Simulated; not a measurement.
A structure of hcp Zr (1 1 0) on alpha quartz (1 0 0) (film strained to the substrate, started from cuts of the bulks and a machine-learned relaxation; slabs Si7O16 and Zr12, which can lie off the formulas) off equilibrium:

```xyz
35
Lattice="5.5095 0.0000 0.0140 0.0000 5.0211 0.0004 -1.3186 -1.6723 22.3981" Properties=species:S:1:pos:R:3 pbc="T T T"
Si     1.9679     4.5029     1.9127
O      1.2753     0.5183     2.9639
O      2.7124     0.3436     0.7271
O      0.8537     3.5747     1.1738
O      3.0918     3.6026     2.6609
Si     1.9592     2.0273     6.2752
Si     0.1517     0.6127     4.1297
Si     3.8327     3.1114     4.0049
O      1.2316     2.9964     7.3596
O      4.9926     4.1766     4.4280
O      2.7690     2.9718     5.2329
O      0.8445     1.1219     5.5135
O      4.5032     1.6627     3.6982
O      2.9831     1.0469     7.0695
Si     1.9314    -0.5736    10.6828
Si     0.0835     3.1117     8.5017
Si     3.7870     0.5625     8.3902
O      1.3140     0.4748    11.7952
O      4.9227     1.6559     8.8099
O      2.7976     0.3427     9.6571
O      0.7255     3.6886     9.8756
O      4.4601     4.1558     8.0035
O      2.7677     3.3333    11.5183
Zr     0.2584    -0.4002    13.4286
Zr     2.4654     2.0238    13.0804
Zr     3.0027    -0.4681    14.9713
Zr    -0.3622     2.0861    14.8949
Zr     0.2196    -0.4333    16.6549
Zr     2.3095     2.0455    16.5272
Zr     2.9119    -0.4686    18.3850
Zr    -0.4662     2.0772    18.2744
Zr     0.0425    -0.4289    20.0091
Zr     2.2630     2.0324    19.9583
Zr     2.6603    -0.4776    21.7903
Zr    -0.5470     2.0723    21.5835
```

Level of theory: PBE (plane waves to 420 eV, PAW). Scalar-relativistic, without spin–orbit coupling; the runs are not spin-polarised. Its k-point mesh 6×6×1, Fermi–Dirac width 0.05 eV.

Q: What forces act on the atoms (eV/Å, in the order given), and what is the pressure?

A: 
```csv
atom,Fx,Fy,Fz
Si1,0.182,0.362,-0.227
O2,-0.027,-0.003,0.078
O3,0.398,0.416,-0.032
O4,-0.008,0.007,0.058
O5,-0.068,-0.123,-0.039
Si6,0.002,0.027,0.101
Si7,-0.010,-0.038,0.316
Si8,0.116,-0.023,0.291
O9,-0.039,0.003,0.019
O10,-0.020,-0.013,0.000
O11,0.028,0.018,-0.099
O12,0.039,-0.014,-0.017
O13,0.008,-0.031,-0.104
O14,0.005,0.011,-0.021
Si15,0.087,-0.215,-0.302
Si16,-0.014,0.018,-0.077
Si17,0.084,-0.082,-0.245
O18,-0.025,0.324,0.418
O19,-0.025,-0.006,0.002
O20,0.064,0.032,0.093
O21,0.079,0.122,0.288
O22,0.010,-0.001,-0.029
O23,0.072,-0.577,0.346
Zr24,-0.178,0.222,-0.434
Zr25,-0.251,0.487,-1.205
Zr26,0.418,-0.161,0.857
Zr27,-0.275,-0.246,0.386
Zr28,-0.223,-0.012,0.185
Zr29,0.051,0.059,0.308
Zr30,0.004,0.028,-0.230
Zr31,0.020,-0.090,-0.085
Zr32,0.249,0.098,-0.340
Zr33,-0.368,0.019,-0.495
Zr34,-0.384,-0.550,-0.018
Zr35,0.000,-0.069,0.253
```

Pressure: -0.49 GPa.
